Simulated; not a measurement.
Substrate model: beta-cristobalite SiO2(100) with geminal silanols, 2x2 cell, lowest Si atoms H-capped and held; cell 10.3 x 10.3 Å; in-plane lattice constant set by hand; about 5 Å thick over the host's atoms, 20 atoms held. Computed with PBE-D3(BJ) (plane waves to 420 eV, PAW). k mesh 1 x 1 x 1. The slab states were run without spin polarisation. Results hold for this slab, coverage and mesh. All energies are electronic energies at 0 K, without vibrations.

End point of the saddle search for this step: BH3 exchanges a ligand with a surface O-H group and H2 forms. Atoms near the reaction:

| atom | x (Å) | y (Å) | z (Å) |
|---|---|---|---|
| Si(1) | -0.056 | 5.533 | 5.679 |
| Si(3) | 5.170 | 5.585 | 5.749 |
| O(14) | -0.219 | 4.133 | 4.909 |
| O(15) | 0.537 | 6.763 | 4.819 |
| O(18) | 4.871 | 4.281 | 4.803 |
| O(19) | 5.701 | 6.863 | 4.876 |
| O(36) | 1.548 | 10.215 | 6.567 |
| H(37) | 1.662 | 9.293 | 6.872 |
| O(40) | 1.320 | 5.224 | 6.744 |
| H(41) | 1.739 | 4.343 | 6.708 |
| O(48) | 6.502 | 5.236 | 6.701 |
| H(49) | 6.298 | 4.741 | 7.510 |
| O(50) | 3.847 | 5.881 | 6.610 |
| H(51) | 2.092 | 5.908 | 6.781 |
| B(a0) | 3.546 | 7.160 | 7.433 |
| H(a1) | 2.376 | 7.498 | 7.093 |
| H(a2) | 4.302 | 8.077 | 7.147 |
| H(a3) | 3.552 | 6.893 | 8.620 |

Task: Which atoms move along the unstable mode, and how sharp is the barrier?

Result: 
```tsv
atom	x	y	z (unit mode)
H(51)	-0.43	0.50	0.34
H(41)	0.25	0.23	-0.07
H(a1)	-0.03	-0.28	-0.11
O(50)	0.23	-0.12	0.13
```
The curvature along the mode is -1.7 eV/Å^2 (its overall sign is arbitrary for the vector); the point lies 0.87 eV over the start.

Here BH3 is the monomer. The cristobalite slab is an idealised model of a hydroxylated silica surface, not a relaxed bulk phase.
